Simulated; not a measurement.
**bcc Nb (0 0 1) on zinc-blende CdTe (0 0 1) (film strained to the substrate, started from cuts of the bulks and a machine-learned relaxation; slabs Cd4Te4 and Nb12, which can lie off the formulas)**

A periodic stack without vacuum, bcc Nb (0 0 1) on zinc-blende CdTe (0 0 1) (film strained to the substrate, started from cuts of the bulks and a machine-learned relaxation; slabs Cd4Te4 and Nb12, which can lie off the formulas): substrate slab Cd4Te4, film Nb12, surface cells [[1, 0], [1, 1]] and [[-1, 1], [-1, -1]], film strained by 0.0 and 0.0 %, outermost planes Te/Cd and Nb/Nb as cut, which need not be the usual terminations and can put a slab off its formula.

The start was prepared with a machine-learned potential, and the result is one local minimum, with the in-plane cell held and forces under 0.04 eV/Å; the Nb film stays close to bcc, but the thin CdTe slab ends far from zinc blende, with its outermost Cd and Te atoms nearly in one plane at each interface.

Calculation: PBE (plane waves to 420 eV, PAW). Spin–orbit coupling is left out; the runs are not spin-polarised. Its k-point mesh 7×7×1, Fermi–Dirac width 0.05 eV.

| Item | Result |
|---|---|
| interface area | 21.9 Å² |
| period | 21.30 Å |
| heights between the nearest atoms of the two slabs at the two interfaces | 1.76 and 1.72 Å |
| Cd–Nb contacts across the interfaces within 1.22 times the sum of covalent radii | 10, mean 3.14 Å |
| Nb–Te contacts across the interfaces within 1.22 times the sum of covalent radii | 10, mean 3.00 Å |

```
CELL_PARAMETERS angstrom
      4.67953    -0.00225    -0.17456
     -0.00030     4.68061    -0.22811
      0.57727    -1.23465    21.38185
ATOMIC_POSITIONS crystal
  Cd 0.22157 0.97758 0.24462
  Cd 0.12402 0.38834 0.06254
  Cd 0.58266 0.10881 0.50252
  Cd 0.58584 0.55631 0.40677
  Te 0.99458 0.45187 0.19101
  Te 0.61512 0.88189 0.04892
  Te 0.10098 0.61774 0.50756
  Te 0.68093 0.02093 0.33463
  Nb 0.59451 0.19202 0.66392
  Nb 0.09658 0.69347 0.66475
  Nb 0.59823 0.65006 0.59012
  Nb 0.07948 0.15753 0.59163
  Nb 0.60215 0.27090 0.82123
  Nb 0.10245 0.77092 0.82013
  Nb 0.60094 0.73075 0.74002
  Nb 0.09859 0.23085 0.73830
  Nb 0.61301 0.34266 0.96813
  Nb 0.11008 0.84248 0.96821
  Nb 0.60611 0.80707 0.89506
  Nb 0.10680 0.30783 0.89603
```
